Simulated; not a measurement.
## Rock-salt ZnS (model structure)

Computed with PBE0 (plane waves, PAW).

Settings: plane-wave cutoff 500 eV, 8×8×8 k mesh, Fermi–Dirac smearing 0.05 eV, scalar-relativistic PAW data made under PBE.

Cell (relaxed with r²SCAN):

```
CELL_PARAMETERS angstrom
      0.00000     2.53086     2.53086
      2.53086     0.00000     2.53086
      2.53086     2.53086     0.00000
ATOMIC_POSITIONS crystal
  Zn 0.00000 0.00000 0.00000
  S  0.50000 0.50000 0.50000
```

For rock-salt ZnS (model structure), the band gap comes out as 1.40 eV (on the SCF k mesh).

Note: exact exchange on metals is sensitive to the k mesh and can open a false gap; the relaxation could raise the start's symmetry but not lower it, so the cell can be a saddle point; cell and atoms aren't relaxed at this level (pressure 0.7 GPa).

Computed values are for the static lattice.

Cost on a shared machine: roughly 2.1 core-minutes.

A model structure was made by putting elements into a prototype or built by hand; it is no filed structure, need not be a known phase, and can be a saddle point held by its symmetry.
